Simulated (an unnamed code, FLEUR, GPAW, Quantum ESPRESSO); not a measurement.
## Zr2Ni (I4/mcm, 6 atoms in the cell) computed with different codes at matched settings

Self-consistent single point.

```xyz
6
Lattice="-3.3015 3.3015 2.6734 3.3015 -3.3015 2.6734 3.3015 3.3015 -2.6734" Properties=species:S:1:pos:R:3 pbc="T T T"
Zr     1.0856     4.3871     0.0000
Zr     2.2159    -1.0856     2.6734
Zr     2.2159     1.0856     0.0000
Zr     1.0856     2.2159     2.6734
Ni     0.0000     0.0000     1.3367
Ni     0.0000     0.0000     4.0101
```

All programs got the same cell, k-point mesh and kind of occupations (in the unnamed code's words: kpoints.mp_grid.grid = 5 5 5; scf.occupations.method = fermi_dirac; scf.occupations.width = 0.136 eV); potentials, basis and cutoffs are each program's usual ones.

| code | model | pressure (GPa) | largest force (eV/Å) | cutoff |
|---|---|---|---|---|
| unnamed code | PBEsol, PAW files made with PBE | -9.68 | 0.006 | 420 eV |
| Quantum ESPRESSO | PBEsol, GBRV 1.5 ultrasoft (PBESOL) pseudopotentials | -9.73 | 0.001 | 50 Ry |
| FLEUR | PBEsol, all-electron FLAPW (FLEUR), scalar-relativistic valence | – | 0.009 | Kmax 4.3 1/bohr |
| GPAW | PBEsol, GPAW PAW datasets PBEsol (made by gpaw-setup) | -9.74 | 0.007 | 800 eV |

A dash marks a value that a program does not give, or that is left out as unsure.

The spread over the programs that give each value: pressure within 0.06 GPa; largest force within 0.008 eV/Å.

The starting cell comes from a database of computed structures (which also holds hypothetical and non-ambient phases and stackings), without a prior relaxation at this level. Its lattice was rescaled by a random factor within 2.5 % of one. On the unnamed code's run: Spin polarisation is off. In the base run, with a pressure of about -10 GPa the cell is away from its equilibrium volume at this level.

Question: Why do the programs differ, and what cannot be compared?

Answer: Differences of this kind can come from the potentials, where these differ, and from what each basis and cutoff leave unconverged. The valence holds different numbers of electrons (unnamed code 84, Quantum ESPRESSO 84, FLEUR 80, GPAW 80). The zero of total energies and Fermi levels follows the potentials and each program's conventions, so they are not compared here. FLEUR treats all electrons, but the usual bases taken here (sphere radii, linearisation, local orbitals, empty states) were not tested for convergence, so the values are no reference for the others. The unnamed code's pressure is given at a fixed set of plane waves, as the other plane-wave codes print theirs.

Left out of this page: ABINIT (stopped by limits of time or memory); CP2K (unsound by tests on forces, stress, charge or solver warnings); Elk (not drawn, or without a comparable value).

Keys are those of the unnamed code.
